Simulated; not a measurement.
The reference is SrO in the rock salt structure (space group Fm-3m, No. 225).

```xyz
2
Lattice="0.0000 2.5612 2.5612 2.5612 0.0000 2.5612 2.5612 2.5612 0.0000" Properties=species:S:1:pos:R:3 pbc="T T T"
Sr     0.0000     0.0000     0.0000
O      2.5612     2.5612     2.5612
```

Cartesian axes are those of the cell as printed.

The values are results of PBEsol/PAW, no SOC, not measurements.

Modification: an isotropic linear strain of −0.50 %; the atoms relax in the strained cell.

Question: Predict the stress tensor and what it implies for the stiffness.

Answer: Stress of the strained cell less that of the base (GPa, compression positive):
```
   1.46    0.00    0.00
   0.00    1.46    0.00
   0.00    0.00    1.46
```

Then B = −ΔP/(ΔV/V₀) with ΔV/V₀ = -0.0149 gives secant stiffness values (nonlinear terms included at this strain): B ≈ 98 GPa.

No phonon test of stability was made.
